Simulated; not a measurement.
Starting structure for a constructed model of the (111) surface of fcc Ag, a layer of Pd in place of the second plane (bottom of the slab: a bare face, its two planes held).

```xyz
6
Lattice="2.9334 0.0000 0.0000 -1.4667 2.5404 0.0000 0.0000 0.0000 28.0000" Properties=species:S:1:pos:R:3 pbc="T T T"
Ag     0.0000     1.6936     8.0483
Ag     1.4667     0.8468    10.4434
Ag     0.0000     0.0000    12.8385
Ag     0.0000     1.6936    15.2335
Pd     1.4667     0.8468    17.5926
Ag     0.0000     0.0000    19.9517
```

Method: PBE (plane waves to 420 eV, PAW).

Model: 6-atom slab, 11.9 Å thick at the start with caps and adatoms (thin: gaps and levels are the slab's own), 15x15x1 mesh, Fermi-Dirac 0.1 eV, dipole correction, 2 atoms held, the rest relaxed; symmetry of the start imposed; no spin, no spin-orbit, no U. Held atoms (counted from 1): 1, 2.

**Question.** Which atoms move most when this structure relaxes, how far, and what energy is gained?

**Answer.** the energy falls by 0.027 eV. In PBE it lies 0.05 eV a 1x1 cell over the lowest computed structure of the same composition (a layer of Pd in place of the third plane). Moves over a fifth of the largest (Å, atoms counted from 1):

| atom | Δx | Δy | Δz |
|---|---|---|---|
| Ag6 | 0.00 | 0.00 | -0.19 |
| Pd5 | 0.00 | 0.00 | -0.10 |

Path of the relaxation:

```json
[
 {"step": "1", "E − E_final (eV)": "0.027", "largest force component (eV/Å)": "0.309"},
 {"step": "2", "E − E_final (eV)": "0.013", "largest force component (eV/Å)": "0.332"},
 {"step": "3", "E − E_final (eV)": "0.000", "largest force component (eV/Å)": "0.020"},
 {"step": "4", "E − E_final (eV)": "0.000", "largest force component (eV/Å)": "0.020"}
]
```
